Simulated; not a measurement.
System: cubic perovskite PbTiO3 (cubic high-temperature phase). Method: PBEsol+SOC (plane waves, PAW).

Run with plane-wave cutoff 520 eV, 8×8×8 k mesh, Fermi–Dirac smearing 0.01 eV, PAW data made under PBE.

A third-order Birch–Murnaghan fit to the energies gives V0 = 12.036 Å³/atom, B0 = 190 GPa, B′ = 4.5.

| V (Å³/atom) | P (GPa) |
|---|---|
| 11.314 | (withheld) |
| 11.555 | 8.51 |
| 11.795 | (withheld) |
| 12.036 | 0.00 |
| 12.277 | (withheld) |
| 12.518 | -6.84 |
| 12.758 | (withheld) |

### Question
Estimate the withheld pressures from this fit; the answers are the runs' own values.

### Answer

- 11.314, P (GPa): 13.51
- 11.795, P (GPa): 4.02
- 12.277, P (GPa): -3.61
- 12.758, P (GPa): -9.73

The formula P = (3/2) B0 (x^(7/3) − x^(5/3)) [1 + (3/4)(B′ − 4)(x^(2/3) − 1)] with x = V0/V meets the computed pressures within 0.02 GPa when these rounded values are put in.

Measured, for comparison: equilibrium volume per atom 12.14 Å³/atom (0 K, cubic phase extrapolated to 0 K; as tabulated in Bilc et al. (2008), arXiv:0805.0753). The computed volume is slightly smaller than the measured one.

Note: the relaxation could not lower the start's symmetry, so the cell can be a saddle point above a distorted one.

Computed values are for the static lattice.

It cost about 7 core-minutes (a rough figure) of CPU time.
